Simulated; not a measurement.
The parent structure is TlCl in the CsCl type structure (space group Pm-3m, No. 221; a = 3.9001 Å). Axes: x, y, z lie along the cube axes.

Level of theory: Kohn–Sham DFT with the PBE functional, run with PAW and 420 eV plane waves, spin-orbit coupling left out.

Base values:

The band gap is 2.20 eV and the electron mass is 0.18 mₑ along k, 0.31 mₑ across (at X).

It is then changed as follows: biaxial strain +3.00 %, plane normal [001], relaxed out of plane (Cartesian); in-plane vectors clamped, the third vector and the atoms free.

Question: What does the calculation give for the ratio −ε⊥/ε∥, band gap and electron mass after the change?

Answer: The ratio −ε⊥/ε∥ amounts to 0.58; the band gap drops by 0.12 eV (2.20 eV → 2.08 eV); the electron mass goes from 0.18 mₑ along k, 0.31 mₑ across (at X) to 0.18 mₑ along k, 0.33 mₑ across (at X).

With Tl present, leaving out spin-orbit coupling can change the band edges. Effective masses come from finite differences of ±0.01 Å⁻¹. Along k means along the line from Γ to the band edge. No phonon test of stability was made.
